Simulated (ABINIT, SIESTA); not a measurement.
A SIESTA input for a self-consistent single point of ZrSiS (P4/nmm, 6 atoms in the cell) (DFT, GGA PBEsol, numerical atomic orbitals DZP, PseudoDojo PBEsol standard norm-conserving potentials (rewritten from UPF to PSML)):

```
# files in the folder: Zr.psml Si.psml S.psml (PseudoDojo PBEsol standard)
SystemName  ZrSiS
SystemLabel zrsis

NumberOfAtoms                6
NumberOfSpecies              3
%block ChemicalSpeciesLabel
  1 40 Zr
  2 14 Si
  3 16 S
%endblock ChemicalSpeciesLabel
LatticeConstant              1.0 Ang
%block LatticeVectors
     3.554250000    0.000000000    0.000000000
     0.000000000    3.554250000    0.000000000
     0.000000000    0.000000000    8.117590000
%endblock LatticeVectors
AtomicCoordinatesFormat      Ang
%block AtomicCoordinatesAndAtomicSpecies
     0.000000000    1.777125000    5.932578300  1
     1.777125000    0.000000000    2.185011700  1
     0.000000000    0.000000000    0.000000000  2
     1.777125000    1.777125000    0.000000000  2
     1.777125000    0.000000000    5.053524479  3
     0.000000000    1.777125000    3.064065521  3
%endblock AtomicCoordinatesAndAtomicSpecies

XC.functional                GGA
XC.authors                   PBEsol
PAO.BasisSize                DZP
PAO.EnergyShift              0.005 Ry
MeshCutoff                   300 Ry
%block kgrid.MonkhorstPack
    6   0   0  0.0
    0   6   0  0.0
    0   0   3  0.0
%endblock kgrid.MonkhorstPack
OccupationFunction           FD
ElectronicTemperature        0.1 eV

MaxSCFIterations             150
SCF.Mixer.Method             Pulay
SCF.Mixer.Weight             0.2
SCF.Mixer.History            6
SCF.DM.Tolerance             1.0E-04
Diag.ParallelOverK           true
WriteForces                  true
Charge.Mulliken              end
```

Q: Give the ABINIT input for the same structure, mesh, smearing and functional.

A: This is the input that was run; spellings and numerical settings could be chosen otherwise.

```
# ZrSiS, PseudoDojo nc-sr-04 PBEsol standard
pp_dirpath "./"
pseudos "Zr.upf, Si.upf, S.upf"
acell 3.5542500000 3.5542500000 8.1175900000 Angstrom
rprim
         1.0000000000    0.0000000000    0.0000000000
         0.0000000000    1.0000000000    0.0000000000
         0.0000000000    0.0000000000    1.0000000000
natom 6
ntypat 3
znucl 40 14 16
typat 1 1 2 2 3 3
xcart
         0.0000000000    1.7771250000    5.9325782997
         1.7771250000    0.0000000000    2.1850117003
         0.0000000000    0.0000000000    0.0000000000
         1.7771250000    1.7771250000    0.0000000000
         1.7771250000    0.0000000000    5.0535244786
         0.0000000000    1.7771250000    3.0640655214
      Angstrom
ecut 33
occopt 3
tsmear 0.1 eV
nband 29
kptopt 1
ngkpt 6 6 3
nshiftk 1
shiftk 0 0 0
nstep 80
tolvrs 1.0e-10
prtwf 0
prtden 0
prtvol 1
enunit 1
```

Basis, cutoffs and solver keys are the target program's own. The potentials are from the PseudoDojo PBEsol standard set in both programs, as PSML files for SIESTA and UPF files for ABINIT. This input uses DFT, PBEsol, plane waves, norm-conserving pseudopotentials (PseudoDojo nc-sr-04 PBEsol standard).

The starting cell comes from a database of computed structures (which also holds hypothetical and non-ambient phases and stackings), without a prior relaxation at this level.
